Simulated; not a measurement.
Strongest site found for S on several surfaces, against ⅛ S8(g).

Host crystals: rock-salt TiN, a metal or without a clear band gap (PBE, scalar-relativistic without spin-orbit coupling).

Computed with PBE (plane waves to 420 eV, PAW).

Counted are starts at which the adsorbate stayed whole and on top. Thin slabs; no dispersion, zero-point or thermal terms; negative values mean binding.

| surface, area an adsorbate | bonded to | E_ads (eV) | shortest bond to the host (Å) |
|---|---|---|---|
| rock-salt TiN (100) (N + Ti on top), 18 Å² | Ti | -0.36 | 2.22 |
| fcc Al (111), 28 Å² | 3 Al | (withheld) | (withheld) |
| rock-salt TiN (111) (Ti on top), 31 Å² | 3 Ti | -3.67 | 2.43 |
| rock-salt TiN (100) (N + Ti on top), 36 Å² | Ti | -0.70 | 2.12 |

Problem. What belongs in the gaps?

Solution. 
- fcc Al (111), 28 Å², E_ads (eV): -1.96
- fcc Al (111), 28 Å², shortest bond to the host (Å): 2.35
